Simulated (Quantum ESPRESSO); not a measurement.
A self-consistent single point of ZrSe2 (P1, 3 atoms in the cell) with Quantum ESPRESSO.

Level of theory: PBE, PSlibrary ultrasoft (PBE) pseudopotentials (plane waves; Quantum ESPRESSO 7.5).

The change in words: atoms moved at random. Reference geometry:
```yaml
crystal:
  lattice:
    - [3.74293, 0.00000, 0.00000]
    - [-1.87146, 3.24147, 0.00000]
    - [0.00000, 0.00000, 6.28535]
  atoms:
    - { symbol: Zr, position: [0.00000, 0.00000, 0.00000] }
    - { symbol: Se, position: [0.66667, 0.33333, 0.75588] }
    - { symbol: Se, position: [0.33333, 0.66667, 0.24412] }
```

Reference input (self-consistent single point, DFT, PBE, plane waves, PSlibrary ultrasoft (PBE) pseudopotentials): ecutwfc = 55 Ry; ecutrho = 330 Ry; occupations = smearing; smearing = fd; degauss = 0.0036749 Ry; potentials = {Zr: Zr.pbe-spn-rrkjus_psl.1.0.0.UPF, Se: Se.pbe-n-rrkjus_psl.1.0.0.UPF}; K_POINTS = automatic 8 8 4 0 0 0; conv_thr = 1e-11 Ry. This run's input differs from it in these lines:

```diff
@@ -26,9 +26,9 @@
 CELL_PARAMETERS bohr
-   7.0731131878     0.0000000000     0.0000000000
-  -3.5365565939     6.1254957045     0.0000000000
+   7.0731126037     0.0000000000     0.0000000000
+  -3.5365563018     6.1254962104     0.0000000000
    0.0000000000     0.0000000000    11.8775938769
 ATOMIC_POSITIONS crystal
-Zr    0.0000000000    0.0000000000    0.0000000000
-Se    0.6666666667    0.3333333333    0.7558800000
-Se    0.3333333333    0.6666666667    0.2441200000
+Zr   -0.0046130000   -0.0047790000    0.0055540000
+Se    0.6717370000    0.3518040000    0.7566590000
+Se    0.3328760000    0.6529750000    0.2377870000
 K_POINTS automatic
```

Log, with long lists cut:

```
     Self-consistent Calculation

     iteration #  1     ecut=    55.00 Ry     beta= 0.70

---- Real-time Memory Report at c_bands before calling an iterative solver
           210 MiB given to the printing process from OS
           150 MiB allocation reported by mallinfo(arena+hblkhd)
------------------

     Threshold (ethr) on eigenvalues was too large:
     Diagonalizing with lowered threshold

---- Real-time Memory Report at c_bands before calling an iterative solver
           328 MiB given to the printing process from OS
           192 MiB allocation reported by mallinfo(arena+hblkhd)
------------------

   [... lines left out ...]

---- Real-time Memory Report at c_bands before calling an iterative solver
           370 MiB given to the printing process from OS
           204 MiB allocation reported by mallinfo(arena+hblkhd)
------------------

     total energy              =    -141.32989616 Ry
     estimated scf accuracy    <          2.1E-11 Ry

     iteration # 13     ecut=    55.00 Ry     beta= 0.70

---- Real-time Memory Report at c_bands before calling an iterative solver
           370 MiB given to the printing process from OS
           204 MiB allocation reported by mallinfo(arena+hblkhd)
------------------
     End of self-consistent calculation

     the Fermi energy is     7.6031 ev

!    total energy              =    -141.32989616 Ry
     estimated scf accuracy    <          3.1E-13 Ry
     smearing contrib. (-TS)   =      -0.00002715 Ry
     internal energy E=F+TS    =    -141.32986901 Ry

     convergence has been achieved in  13 iterations

     Forces acting on atoms (cartesian axes, Ry/au):

     atom    1 type  1   force =     0.00316090    0.00157704   -0.02713865
     atom    2 type  2   force =     0.00424217   -0.01612303   -0.02775412
     atom    3 type  2   force =    -0.00740307    0.01454599    0.05489277

     Total force =     0.071252     Total SCF correction =     0.000001

          total   stress  (Ry/bohr**3)                   (kbar)     P=       65.58
   0.00035003   0.00003202  -0.00006290           51.49        4.71       -9.25
   0.00003202   0.00048768   0.00016749            4.71       71.74       24.64
  -0.00006290   0.00016749   0.00049976           -9.25       24.64       73.52

   JOB DONE.
```

The run converged in 13 iterations. Against the reference run the free energy rises by 27.7 meV/atom, the pressure goes from 5.20 to 6.56 GPa, the largest force goes from 0.766 to 1.472 eV/Å and the gap on the mesh goes from 0.339 to 0.315 eV. The full log also holds: “c_bands:  1 eigenvalues not converged”.

The starting cell comes from a database of computed structures (which also holds hypothetical and non-ambient phases and stackings), without a prior relaxation at this level. Its lattice was rescaled by a random factor within 2.5 % of one. For this run, on top of that: atoms moved at random. With a pressure of about 7 GPa the cell is away from its equilibrium volume at this level. Forces in this geometry exceed 1 eV/Å.

Cost on one core of a shared machine: roughly 3 min.
